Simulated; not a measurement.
**Phonons of cubic perovskite BaSnO$_{3}$ at temperature**

Method: the stochastic self-consistent harmonic approximation in a 2×2×2 supercell, DFT at the LDA level. The cell is fixed at its relaxed static size. Melting and transitions to other phases are not modelled. Frequencies in cm⁻¹ at q = (0.00, 0.50, 0.50) (fractions of the primitive reciprocal vectors), each column in ascending order, rows equal in every column written once; i marks an imaginary mode. The auxiliary (Gaussian) frequencies are positive by construction; the free-energy Hessian decides stability.

```tsv
harmonic	Gaussian 300 K	Hessian 300 K	Gaussian 1000 K	Hessian 1000 K
82	97	93	105	96
91	109	105	115	106
102	109	105	115	106
102	118	108	148	130
155	155	154	153	151
216	226	222	238	228
255	266	262	279	268
306	308	305	310	303
380	387	382	396	386
503	507	497	512	483
649	647	639	648	625
748	743	736	740	719
```

- pressure at 300 K in this cell: 1.86 ± 0.01 GPa
- pressure at 1000 K in this cell: 4.70 ± 0.05 GPa
- pressure near 300 K by path-integral sampling of the fitted surface: 1.88 GPa
- pressure near 1000 K by path-integral sampling of the fitted surface: 4.84 GPa
- static pressure: 0.00 GPa

Over all wave vectors of the supercell the softest harmonic mode is 42i cm⁻¹ at q = (0.50, 0.50, 0.50); the softest of the Hessian is 71 cm⁻¹ at q = (0.50, 0.50, 0.50) at 300 K (error under 1; the run's verdict: stable), 96 cm⁻¹ at q = (0.00, 0.50, 0.50) at 1000 K (error under 1; the run's verdict: stable). A stable verdict is local, and a supercell this small can stiffen soft modes, so the symmetric phase can look stable where the real crystal is distorted.
